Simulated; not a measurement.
## Heterobilayers with TaSe2

Plane-wave PAW runs of the program at PBE+D3(BJ), 420 eV, without spin–orbit coupling; bilayers in 1×1 cells each in the registry named, which need not be the lowest; interaction energies of the frozen layers; gaps on sampled points. Unlike sheets are strained to one cell, and sheets marked ML, silicene, germanene, stanene, blue-P, arsenene, antimonene, bismuthene, InS, InTe and GaTe are predicted or substrate-bound forms, here free.

```json
[
 {"bilayer": "TaSe2 on TiS2, antiparallel, shifted by (1/3,2/3); TiS2 octahedral (1T); TaSe2 trigonal-prismatic (1H); facing atoms over hollows or bridges", "spacing (Å)": "?", "interaction (meV/Å²)": "?"},
 {"bilayer": "TiSe2 on TaSe2, parallel, shifted by (1/3,2/3); TaSe2 trigonal-prismatic (1H); TiSe2 octahedral (1T); facing atoms over hollows or bridges", "spacing (Å)": "2.82", "interaction (meV/Å²)": "-36.4"},
 {"bilayer": "MoTe2 on TaSe2, parallel, shifted by (1/3,2/3); TaSe2 trigonal-prismatic (1H); MoTe2 trigonal-prismatic (1H); facing atoms over hollows or bridges", "spacing (Å)": "?", "interaction (meV/Å²)": "?"},
 {"bilayer": "TaSe2 on WTe2, parallel, shifted by (2/3,1/3); WTe2 trigonal-prismatic (1H), a metastable form; TaSe2 trigonal-prismatic (1H); facing atoms over hollows or bridges", "spacing (Å)": "3.02", "interaction (meV/Å²)": "-37.8"}
]
```

Q: What belongs in the gaps?

A: 
- TaSe2 on TiS2, antiparallel, shifted by (1/3,2/3); TiS2 octahedral (1T); TaSe2 trigonal-prismatic (1H); facing atoms over hollows or bridges, spacing (Å): 2.74
- TaSe2 on TiS2, antiparallel, shifted by (1/3,2/3); TiS2 octahedral (1T); TaSe2 trigonal-prismatic (1H); facing atoms over hollows or bridges, interaction (meV/Å²): -37.0
- MoTe2 on TaSe2, parallel, shifted by (1/3,2/3); TaSe2 trigonal-prismatic (1H); MoTe2 trigonal-prismatic (1H); facing atoms over hollows or bridges, spacing (Å): 3.02
- MoTe2 on TaSe2, parallel, shifted by (1/3,2/3); TaSe2 trigonal-prismatic (1H); MoTe2 trigonal-prismatic (1H); facing atoms over hollows or bridges, interaction (meV/Å²): -39.6
